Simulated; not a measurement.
**Formation energies oxides: r2SCAN+D4 from PBE+D3(BJ)**

Each is the energy of the compound less that of its elements in their usual solids (graphite, black P, α-B, solid Br, I and Hg) or diatomic gases, per atom. Values in eV/atom. Rows that turn metallic or change their spin order or moment between the two levels are left out.

Plane-wave PAW calculations with the program, its default PAW set, cutoff 420 eV, 500 eV for r2SCAN. The structures are at rest with PBE+D3(BJ); other levels are single points on them. Neutral cells; Fermi-Dirac smearing of at most 0.10 eV in the solids, energies taken to zero width. The lattices are those relaxed with PBE+D3(BJ), so at other levels the solids can be strained, which adds to the spread. Nuclei at rest; no vibrational terms. The runs are scalar-relativistic, without spin-orbit coupling. † marks rows with a model cell or a structure that isn't matched here to a measured phase.

```tsv
system	spin state with PBE	PBE+D3(BJ)	r2SCAN+D4
1. ZrPbO3 (R3c) †	solids without spin	-2.53	-2.76
2. AlZnInO4 (R3m) †	solids without spin	-2.06	-2.33
3. PbO (P4/nmm)	solids without spin	-1.12	-1.27
4. Li3AlOF4 (P1) †	solids without spin	-2.94	-3.14
5. Ca3CO (anti-perovskite) †	solids without spin	-0.74	-0.83
6. MgHClO (P2₁/m) †	solids without spin	-1.92	-2.08
7. SiCO4 (I-4) †	solids without spin	-1.83	(withheld)
8. SiO (Pnma) †	solids without spin	-1.44	-1.54
```

Task: What does a linear fit of the r2SCAN+D4 value to the PBE+D3(BJ) value predict for the withheld row, and how well does it hold?

Result: With x = the PBE+D3(BJ) value and y = the r2SCAN+D4 value, the seven complete rows give Σx = -12.75, Σy = -13.95, Σx² = 26.8501, Σxy = 29.2620. The slope is b = (nΣxy − ΣxΣy)/(nΣx² − (Σx)²) = 1.062 and the intercept a = (Σy − bΣx)/n = -0.058 eV/atom. The fitted rows themselves scatter about the line by 0.04 eV/atom (root mean square; median size 0.02), most for row 2 (-0.08). For row 7, x = -1.83 gives y = -0.058 + (1.062) × (-1.83) = -2.00 eV/atom. The run itself gives -1.98 eV/atom, so the line misses by 0.02 eV/atom.
